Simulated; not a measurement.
The structure below was relaxed with the program, PBEsol, PAW, cutoff 420 eV, no SOC, at pressure 3 GPa.

```xyz
12
Lattice="5.8413 0.0000 0.0000 0.0000 3.5124 0.0000 0.0000 0.0000 6.8873" Properties=species:S:1:pos:R:3 pbc="T T T"
Ca     1.4566     0.8781     6.1157
Ca     4.3847     2.6343     0.7716
Ca     1.4640     2.6343     2.6720
Ca     4.3773     0.8781     4.2153
F      2.7910     0.8781     1.1418
F      3.0504     2.6343     5.7455
F      0.1297     2.6343     4.5854
F      5.7116     0.8781     2.3019
F      3.7568     2.6343     2.9382
F      2.0846     0.8781     3.9491
F      5.0052     0.8781     6.3818
F      0.8361     2.6343     0.5055
```

Problem. Find the space group and the Wyckoff positions.

Solution. Space group Pnma (No. 62); a = 5.8413 Å, b = 3.5124 Å, c = 6.8873 Å, α = 90.00°, β = 90.00°, γ = 90.00°

```csv
atom,site,symmetry,x,y,z
Ca,4c,.m.,0.2494,0.2500,0.8880
F,4c,.m.,0.4778,0.2500,0.1658
F,4c,.m.,0.1431,0.7500,0.0734
```

Problem. Describe the coordination.

Solution. The crystal has 12 atoms in its conventional cell. Cell: a = 5.8413 Å, b = 3.5124 Å, c = 6.8873 Å, α = β = γ = 90.00°. Ca is surrounded by 7 F at 2.256–2.400 Å and 2 F at 2.681 Å. F1 is surrounded by 3 Ca at 2.333–2.400 Å and 2 Ca at 2.681 Å. F2 is coordinated by 4 Ca at 2.256–2.308 Å (tetrahedral). (Neighbours: up to the widest gap in distance over summed covalent radii, below 1.35, at either atom; cation-cation and far metal-metal contacts left out.)

Load acts through the strain it causes; cell and atoms are relaxed under it. No phonon test of stability was made. The cell was made from CaF$_{2}$ (space group Pnma, No. 62; a cell from a computed database, its experimental status unchecked) by this change: pressure 3 GPa.
